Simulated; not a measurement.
Cost and result by functional for the adsorption energy of NH2 on the 1x1 (101) surface of anatase TiO2 (cut with top plane O), one in a 2x1 cell, started at the site 'bridge O-O (span 2.8 Å)', in the program (plane waves, PAW). Single points on the PBE structure, on one kind of machine; costs are rough ratios of the slab run's core time (references not counted) to the cheapest single point. r2SCAN's cost holds its higher cutoff (500 against 420 eV). Differences are taken against r2SCAN for comparison alone: no measured value is at hand, so the table doesn't rank accuracy. The points keep PBE's geometry, so the relaxation of a polaron and the settling of charge on one site are left out.

Host crystal: anatase TiO2, with a band gap (PBE, scalar-relativistic without spin-orbit coupling).

Set-up: 39 atoms, 9.4 Å thick at the start under the adsorbate (thin: gaps and levels are the slab's own); mesh 3x4x1; 0.01 eV smearing; dipole correction on; 14 atoms held, the rest relaxed; no symmetry held; spin-polarised, ending with about 1.0 μB a cell; orders that need a larger cell were not tried, no spin-orbit, no U, no dispersion correction. At the end it is bonded to Ti. In PBE it is, or lies within 0.03 eV of, the lowest of the starts that converged. These notes are the PBE run's. RPBE: The program's check for a lower electronic state was not made. r2SCAN: The program's check for a lower electronic state was not made. Adsorption energies are against NH3(g) − ½ H2(g). A negative adsorption energy means that the adsorbate is more stable on the surface than in its reference.

```
functional                     relative cost  adsorption energy (eV)  less r2SCAN (eV)
-----------------------------  -------------  ----------------------  ----------------
RPBE                                       1                    2.09              0.39
r2SCAN                                     2                    1.70              0.00
PBE (the relaxed run's value)              –                    1.99              0.29
```

The values span 0.39 eV, while the single points' costs differ by a factor of roughly 2. Differences are of unrounded values.

The program is a first-principles code.
